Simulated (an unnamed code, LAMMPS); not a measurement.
# Random Si-Ge alloy, 5x5x5 cubic cells, lattice parameter by Vegard's rule

Cell 27.84 × 27.84 × 27.84 Å, Si662Ge338, 1000 atoms. Prepared with Tersoff's 1989 multicomponent potential (SiCGe.tersoff) (LAMMPS): minimisation of the positions in a fixed cell, which this potential finds stretched (pressure -2.8 GPa). The cell stayed fixed under DFT too.

That structure was relaxed on with PBE, support functions at accuracy medium on the grid of 370 eV (unnamed code). Basis: localised support functions (accuracy medium) on a full density matrix. k-points: zone centre alone; occupations: Fermi-Dirac, 0.020 eV; spin polarisation not allowed. No spin-orbit coupling.

Q: What does DFT change in the classical structure?

A: The energy falls by 0.5 meV an atom over 3 steps; atoms move by 0.014 Å root mean square, 0.04 Å at most.
```
quantity                                                     classical minimum  after DFT steps
-----------------------------------------------------------  -----------------  ---------------
4-fold atoms (%)                                                         100.0            100.0
spread of bond angles (°)                                                  0.9              1.2
```
